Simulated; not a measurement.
The parent structure is PtSe2 in the CdI2 type structure (space group P-3m1, No. 164; layered; relaxed with 0.1 eV smearing).

```xyz
3
Lattice="3.7385 0.0000 0.0000 -1.8693 3.2377 0.0000 0.0000 0.0000 4.6350" Properties=species:S:1:pos:R:3 pbc="T T T"
Pt     0.0000     0.0000     0.0000
Se     0.0000     2.1584     1.2608
Se     1.8693     1.0792     3.3742
```

Cartesian axes are those of the cell as printed.

Level of theory: PBEsol-D3(BJ), no spin-orbit coupling.

Base values:

| Quantity | Value |
|---|---|
| Pressure | 0.0 GPa |
| Shortest interatomic distance | 2.500 Å |

The change: the cell is stretched by 0.50 % along z with no lateral relaxation; the atoms relax in the strained cell.

Problem. What happens to the pressure, shortest interatomic distance and energy relative to the base?

Solution. The pressure (mean of the normal stresses, compression positive) goes from zero to -0.3 GPa; the shortest interatomic distance stays essentially unchanged (2.500 Å against 2.501 Å); the energy is nearly the same.

No phonon test of stability was made. All final runs are without spin polarisation.
